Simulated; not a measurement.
**Stackings of In-slab on MoS2**

Shifts are of the upper layer in fractions of its own cell; each row is held in its registry by symmetry or ends near it. The vacuum step is the top level less the bottom one. Sheets (MoS2 trigonal-prismatic (1H); In-slab: a model film of four close-packed In layers in ABCA order, not indium's own tetragonal crystal; layers strained to one 1×1 cell).

Methods: PBE+D3(BJ) (plane waves to 420 eV, PAW); PBE (plane waves to 420 eV, PAW); r2SCAN (plane waves to 500 eV, PAW). Geometries and values that name no level are of the first. Spin–orbit coupling is left out; the runs are not spin-polarised. A dipole correction is on.

| registry and contact | space group | spacing (Å) | energy over the lowest (meV/Å²) | vacuum step (eV) |
|---|---|---|---|---|
| antiparallel, no shift, started at 2.9 Å; facing atoms over hollows or bridges | P3m1 | 2.98 | 0.0 | -0.67 |
| antiparallel, shifted by (1/3,2/3), started at 2.9 Å; facing atoms over hollows or bridges | P3m1 | 3.10 | 2.7 | -0.64 |
| parallel, no shift, started at 2.9 Å; facing atoms over hollows or bridges | P3m1 | 3.06 | 2.0 | -0.65 |
| parallel, shifted by (1/3,2/3), started at 2.9 Å; facing atoms over hollows or bridges | P3m1 | 3.06 | 1.8 | -0.65 |
| parallel, shifted by (2/3,1/3), started at 2.9 Å; facing In atop S | P3m1 | 3.10 | 1.0 | -0.52 |
